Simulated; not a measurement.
```xyz
28
Lattice="4.3996 0.0000 0.0000 0.0000 6.2011 0.0000 0.0000 0.0000 29.8873" Properties=species:S:1:pos:R:3 pbc="T T T"
Ga     0.0000    -0.0851     0.0777
Sb     2.1998     1.4414    -0.0307
Ga     2.1998     2.8870     2.2119
Sb     0.0000     4.4456     2.1930
Ga     0.0000    -0.1876     4.3940
Sb     2.1998     1.3618     4.4149
Ga     2.1998     2.9153     6.6029
Sb     0.0000     4.4634     6.6029
Ga     0.0000    -0.1876     8.8118
Sb     2.1998     1.3618     8.7910
Ga     2.1998     2.8870    10.9939
Sb     0.0000     4.4456    11.0128
Ga     0.0000    -0.0851    13.1282
Sb     2.1998     1.4414    13.2366
Mg     2.1998     3.2848    15.3868
Se     0.0000     4.7688    15.3348
Mg     0.0000     0.2156    17.3976
Se     2.1998     1.6859    17.4534
Mg     2.1998     3.3069    19.4980
Se     0.0000     4.7967    19.4680
Mg     0.0000     0.2008    21.5466
Se     2.1998     1.6885    21.5466
Mg     2.1998     3.3069    23.5951
Se     0.0000     4.7967    23.6251
Mg     0.0000     0.2156    25.6955
Se     2.1998     1.6859    25.6397
Mg     2.1998     3.2848    27.7063
Se     0.0000     4.7688    27.7583
```

Level of theory: PBE (plane waves to 420 eV, PAW). No spin–orbit coupling; with elements this heavy it can move edges by tenths of an eV. Its k-point mesh 7×5×1, Fermi–Dirac width 0.01 eV.

Q: This cell holds two materials in layers. Name them, and give its gap.

A: A (110) superlattice of 7 layers of GaSb and 7 of MgSe (both in the zinc blende type), in-plane lattice that of GaSb; the cell holds Ga7Sb7Mg7Se7 (MgSe held in this type, which need not be the stable form); the substrate's cell, relaxed on its own mesh, departs from cubic by 0.3 %.
The strain of bulk MgSe held on this lattice, in plane and along the normal is +3.78 and +3.44 %, then -2.72 % and the PBE gap of the superlattice over the mesh and listed points off it is 0.12 eV.
